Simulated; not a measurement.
Spinel LiMn2O4 was calculated with PBEsol (PAW).

Numerical settings: plane-wave cutoff 520 eV, 12×12×12 k mesh, Fermi–Dirac smearing 0.05 eV, spin-polarised with parallel moments (the run ended in a low-spin state with about 2.1 μB per Mn, whereas Mn³⁺ in the real spinel is high-spin), scalar-relativistic PAW data made under PBE.

Energies at three volumes about the minimum:

```json
[
 {"V (Å³/atom)": "9.109", "E − E_lowest (meV/atom)": "1.87"},
 {"V (Å³/atom)": "9.295", "E − E_lowest (meV/atom)": "0.00"},
 {"V (Å³/atom)": "9.481", "E − E_lowest (meV/atom)": "1.74"}
]
```

**Question.** Fit a parabola by hand: where is the minimum, and what is the bulk modulus?

**Answer.** Slopes: (0.00 − 1.87)/(9.295 − 9.109) = -10.054 and (1.74 − 0.00)/(9.481 − 9.295) = 9.355 meV/Å³. Curvature E″ = 2 × (9.355 − (-10.054))/(9.481 − 9.109) = 104.349 meV/Å⁶. From the middle of the first interval, the slope vanishes at V0 = 9.2020 − (-10.054)/104.349 = 9.298 Å³/atom. B = V0 E″ = 9.298 × 104.349 meV/Å³ × 0.1602 GPa per meV/Å³ = 155 GPa. The full Birch–Murnaghan fit to all volumes gives V0 = 9.295 Å³/atom and B0 = 155 GPa.

Note: the magnetic order was assumed, not searched for or taken from measurement; the formula asks for a mixed valence, which symmetry can spread over equal sites; charge order can open a gap; the relaxation could not lower the start's symmetry, so the cell can be a saddle point above a distorted one; the volume lies 7 % below that of the published cell, and low-spin Mn³⁺ is smaller than high-spin Mn³⁺, so neither V0 nor B0 should be taken for the real high-spin material; functionals without U or exact exchange can leave correlated insulators metallic, so the missing gap need not be real.
